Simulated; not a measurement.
Start of a relaxation of Y-slab on PtSe2 (a run towards one local minimum of the spacing) (PtSe2 octahedral (1T); layers strained to one cell):

```yaml
crystal:
  lattice:
    - [3.70673, 0.00000, 0.00000]
    - [-1.85337, 3.21013, 0.00000]
    - [0.00000, 0.00000, 31.95000]
  atoms:
    - { symbol: Se, position: [0.66667, 0.33333, 0.28169] }
    - { symbol: Pt, position: [0.00000, 0.00000, 0.32269] }
    - { symbol: Se, position: [0.33333, 0.66667, 0.36369] }
    - { symbol: Y, position: [0.33333, 0.66667, 0.45446] }
    - { symbol: Y, position: [0.66667, 0.33333, 0.54241] }
    - { symbol: Y, position: [0.33333, 0.66667, 0.63036] }
    - { symbol: Y, position: [0.66667, 0.33333, 0.71831] }
```

Level of theory: PBE (plane waves to 420 eV, PAW). Scalar-relativistic, without spin–orbit coupling. Its k-point mesh 15×15×1, Fermi–Dirac width 0.05 eV. A dipole correction is on.

Without a dispersion term the force test is met over a range of spacings. Held fixed: the whole cell; x and y of atoms 6, 7 are held; free forces relaxed under 0.012 eV/Å.

Q: What does it relax into, and how much energy is released?

A: The energy falls by 0.027 eV, and the end has space group P3m1, which the start had and the run cannot lower; the largest move of an atom within the cell is 0.051 Å (Se1).

```yaml
crystal:
  lattice:
    - [3.70673, 0.00000, 0.00000]
    - [-1.85337, 3.21013, 0.00000]
    - [0.00000, 0.00000, 31.95000]
  atoms:
    - { symbol: Se, position: [0.66667, 0.33333, 0.28008] }
    - { symbol: Pt, position: [0.00000, 0.00000, 0.32223] }
    - { symbol: Se, position: [0.33333, 0.66667, 0.36488] }
    - { symbol: Y, position: [0.33333, 0.66667, 0.45460] }
    - { symbol: Y, position: [0.66667, 0.33333, 0.54261] }
    - { symbol: Y, position: [0.33333, 0.66667, 0.63165] }
    - { symbol: Y, position: [0.66667, 0.33333, 0.71756] }
```
